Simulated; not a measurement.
## TlBiS2: energy against strain

TlBiS2 (R-3m, 27.856 Å³/atom and stress up to 0.01 GPa in the relaxed cell, c along z) under an equal strain ε in the (0001) plane with the normal axis free, as in a coherent film. PBE in a plane-wave DFT program (PAW, default set), 420 eV, 9×9×9 Γ-centred mesh, Fermi-Dirac smearing 0.05 eV; ions are relaxed, or left where forces stay under 0.02 eV/Å, within the symmetry of each cell.

Here s stands for strain and y for E less E0.

```csv
strain (%),E less E0 (meV/atom)
-1.20,1.85
-0.60,0.45
0.00,0.00
0.60,0.46
1.20,1.80
3.00,?
```

Task: Fit y against s with a parabola, and predict the withheld value at s = 3.00.

Result: Least squares gives y = -0.001 - 0.0150·s + 1.2679·s². Residuals (row less fit): 0.007, -0.014, 0.001, 0.014, -0.007; standard error 0.016 (degrees of freedom: 2). The quadratic coefficient over the volume, 1.2679 meV × 10⁴ × 0.1602 / 27.856 Å³, is the biaxial elastic modulus of this plane = 72.9 ± 0.7 GPa (± standard error of the fit, which holds the terms cut off). At the withheld row, y = -0.001 - 0.0150 × 3.0 + 1.2679 × 3.0² = 11.365 meV/atom. The calculation gives 10.88 meV/atom, 0.485 meV/atom below the prediction (4.5 % of the range of y in the table). The row lies outside the fitted rows, so this is an extrapolation. From the scatter of the fitted rows alone, a prediction at this place has a standard error of 0.101 meV/atom, so the miss is 4.8 times that.

A polynomial of degree 3 through the 10 other runs of the series gives 10.88 there, so most of the miss is curvature that the fit leaves out. The start is a measured cell from the literature; how it stands against other phases or cation orders wasn't checked. Spin-orbit coupling is left out, which can shift these values for the heavy elements here. Rows are the converged runs of the series near zero and its far end, less any whose ions stayed unrelaxed beside relaxed ones; series whose fitted rows scatter by over a few per cent of the range, as at a crossing or softening among them, aren't shown in this form. Most that stay on the fit to the last digits aren't either.
